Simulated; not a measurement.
Band offsets of CdTe less CdSe at a (110) junction, both in the zinc blende type (CdSe held in this type, which need not be the stable form) on the lattice of CdTe, plain interfaces, from a 7/7 superlattice relaxed at PBE. Every level ran on that geometry; hybrids on coarser meshes.

Methods: PBE (plane waves to 420 eV, PAW); r2SCAN (plane waves to 500 eV, PAW); HSE06 (plane waves to 420 eV, PAW). Geometries and values that name no level are of the first. No spin–orbit coupling; with elements this heavy it can move edges by tenths of an eV. Its k-point mesh 5×4×1, Fermi–Dirac width 0.01 eV. HSE06 ran on meshes of its own (4×3×5, 4×3×4, 4×3×1); its edges and gaps are taken over the mesh and over extra points off it, mostly where PBE has its edges.

```json
[
 {"level": "r2SCAN", "valence offset (eV)": "+0.21", "conduction offset (eV)": "+0.89", "alignment": "type II"},
 {"level": "HSE06", "valence offset (eV)": "[?]", "conduction offset (eV)": "[?]", "alignment": "–"}
]
```

Task: What belongs in the gaps?

Result: 
- HSE06, valence offset (eV): +0.29
- HSE06, conduction offset (eV): +0.90

Task: Why is there no PBE row?

Result: PBE closes the gap, or all but closes it, in a layer or in the superlattice, so band counts don't tell its edges and its line-up can't be trusted.
